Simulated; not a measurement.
**Al2O3 (C2/m, No. 12, 10 atoms in the cell; start mp-7048; a measured phase of this formula has another space group): band gap by level of theory**

No measured value is used here.

Unless a cell is named, each level is at its own relaxed cell (LDA 9.16, PBEsol 9.42 Å³/atom).

Problem. Put these levels in order of the band gap that they give for Al2O3 (C2/m, No. 12, 10 atoms in the cell; start mp-7048; a measured phase of this formula has another space group), smallest first: LDA, PBE0, PBEsol.

Solution. PBEsol (4.54 eV), LDA (4.84 eV), PBE0 (7.23 eV)

Computed values are for a static lattice.  Values are at the level's own relaxed cell; PBE0 at the PBEsol cell. Cutoffs and k meshes differ between the levels. The program's density-functional and Hartree–Fock values are scalar-relativistic unless marked +SOC, with PAW data made under PBE.

A start named mp-… is a Materials Project structure, which need not be a measured phase.
